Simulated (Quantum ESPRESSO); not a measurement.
# Parameter sweep on Ru (P1, 4 atoms in the cell)

```
CELL_PARAMETERS angstrom
      2.68608     0.00000     0.00000
     -1.34304     2.32621     0.00000
      0.00000     0.00000     8.64248
ATOMIC_POSITIONS crystal
  Ru 0.01366 0.01647 0.00842
  Ru 0.00275 0.01145 0.49977
  Ru 0.32372 0.62968 0.24366
  Ru 0.65986 0.34240 0.74814
```

Base run A: revPBE, GBRV 1.5 ultrasoft (PBE) pseudopotentials (Quantum ESPRESSO 7.5), self-consistent single point.

Its settings: ecutwfc = 40 Ry; ecutrho = 320 Ry; occupations = smearing; smearing = marzari-vanderbilt; degauss = 0.0099958 Ry; input_dft = revpbe; potentials = {Ru: ru_pbe_v1.2.uspp.F.UPF}; K_POINTS = automatic 8 8 2 0 0 0; conv_thr = 1e-10 Ry.

The starting cell was generated: these elements placed on a structure prototype, without a prior relaxation; it need not be a known phase or ordering of this composition. Its atoms were displaced at random from the sites of space group no. 194. Spin polarisation is off. In the base run, with a pressure of about 11 GPa the cell is away from its equilibrium volume at this level. In the base run, forces exceed 1 eV/Å. Without a gap this mesh is coarse (it stands for a supercell whose shortest vector is 17 Å).

ΔF is the free energy per atom less that of run A. 

| run | degauss | ΔF (meV/atom) | pressure (GPa) | largest force (eV/Å) | TS (meV/atom) |
|---|---|---|---|---|---|
| A | 0.0099958 Ry | 0.00 | 11.31 | 1.697 | -0.9 |
| B | 0.000146997 Ry | -0.21 | 11.31 | 1.682 | 0.0 |
| C | 0.000734986 Ry | -0.22 | 11.31 | 1.685 | 0.0 |
| D | 0.0018375 Ry | -0.28 | 11.31 | 1.690 | 0.1 |
| E | 0.0036749 Ry | -0.39 | 11.31 | 1.688 | -0.1 |
| F | 0.0073499 Ry | -0.17 | 11.32 | 1.697 | -0.4 |
| G | 0.011025 Ry | 0.10 | 11.30 | 1.696 | -1.3 |
| H | 0.0147 Ry | 0.78 | 11.26 | 1.696 | -3.8 |
| I | 0.02205 Ry | 3.5 | 11.18 | 1.693 | -10.0 |
| J | 0.036749 Ry | 9.9 | 11.26 | 1.646 | -12.7 |
| K | 0.058799 Ry | 17.0 | 11.21 | 1.554 | -26.4 |

Run E against A: The free energy hardly moves (within 1 meV/atom), the pressure stays near 11.31 GPa while the yy stress (positive for compression) goes from 11.49 to 11.16 GPa and the largest force hardly changes (1.697 to 1.688 eV/Å).

Run I against A: The free energy rises by 3.5 meV/atom, the pressure goes from 11.31 to 11.18 GPa and the largest force hardly changes (1.697 to 1.693 eV/Å).

Run J against A: The free energy rises by 9.9 meV/atom, the pressure stays near 11.26 GPa while the yy stress (positive for compression) goes from 11.49 to 11.89 GPa and the largest force goes from 1.697 to 1.646 eV/Å.
